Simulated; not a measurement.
Consider a periodic stack without vacuum, bcc V (0 0 1) on zinc-blende GaAs (0 0 1) (film strained to the substrate, started from cuts of the bulks and a machine-learned relaxation; slabs As5Ga6 and V16, which can lie off the formulas): substrate slab As5Ga6, film V16, surface cells [[1, 0], [1, 1]] and [[-1, 1], [-1, -1]], film strained by -4.1 and -4.1 %, outermost planes Ga/Ga and V/V as cut, which need not be the usual terminations and can put a slab off its formula. Its structure after relaxation with PBE:

```yaml
crystal:
  lattice:
    - [4.04982, 0.00952, 0.36740]
    - [0.01299, 4.05326, -0.29550]
    - [3.22683, -1.69251, 28.67595]
  atoms:
    - { symbol: As, position: [0.95682, 0.29185, 0.03002] }
    - { symbol: As, position: [0.10081, 0.59759, 0.28037] }
    - { symbol: As, position: [0.74922, 0.00256, 0.17736] }
    - { symbol: As, position: [0.66639, 0.32958, 0.53069] }
    - { symbol: As, position: [0.45413, 0.19466, 0.38339] }
    - { symbol: Ga, position: [0.32260, 0.93073, 0.12612] }
    - { symbol: Ga, position: [0.44529, 0.79925, 0.03867] }
    - { symbol: Ga, position: [0.02924, 0.14525, 0.33145] }
    - { symbol: Ga, position: [0.67404, 0.55151, 0.22931] }
    - { symbol: Ga, position: [0.17760, 0.82139, 0.52208] }
    - { symbol: Ga, position: [0.35516, 0.74240, 0.43465] }
    - { symbol: V, position: [0.50938, 0.43067, 0.64087] }
    - { symbol: V, position: [0.00801, 0.93180, 0.64205] }
    - { symbol: V, position: [0.58635, 0.88238, 0.58781] }
    - { symbol: V, position: [0.08711, 0.38165, 0.58720] }
    - { symbol: V, position: [0.34921, 0.53332, 0.75265] }
    - { symbol: V, position: [0.84943, 0.03295, 0.75241] }
    - { symbol: V, position: [0.43059, 0.98094, 0.69569] }
    - { symbol: V, position: [0.93083, 0.48074, 0.69570] }
    - { symbol: V, position: [0.18999, 0.63843, 0.86497] }
    - { symbol: V, position: [0.68948, 0.13847, 0.86515] }
    - { symbol: V, position: [0.27028, 0.08485, 0.80804] }
    - { symbol: V, position: [0.76986, 0.58527, 0.80840] }
    - { symbol: V, position: [0.03813, 0.74088, 0.97351] }
    - { symbol: V, position: [0.53826, 0.24098, 0.97295] }
    - { symbol: V, position: [0.11245, 0.18994, 0.91989] }
    - { symbol: V, position: [0.61434, 0.68912, 0.91870] }
```

The start was prepared with a machine-learned potential, and the result is one local minimum, with the in-plane cell held and forces under 0.04 eV/Å; the film can end far from its bulk form.

Level of theory: PBE (plane waves to 420 eV, PAW). Spin–orbit coupling is left out; the runs are not spin-polarised; PBE gaps are too small against experiment. Its k-point mesh 8×8×1, Fermi–Dirac width 0.05 eV.

Task: From the relaxed structure above, work out the interface area, the period, the heights between the two slabs and the contacts across the interfaces.

Result: 
```
Quantity                                                                                   Value
-------------------------------------------------------------------------------  ---------------
interface area                                                                           16.5 Å²
period                                                                                   28.07 Å
heights between the nearest atoms of the two slabs at the two interfaces         1.59 and 1.59 Å
As–V contacts across the interfaces within 1.22 times the sum of covalent radii  10, mean 2.69 Å
Ga–V contacts across the interfaces within 1.22 times the sum of covalent radii   8, mean 2.74 Å
```
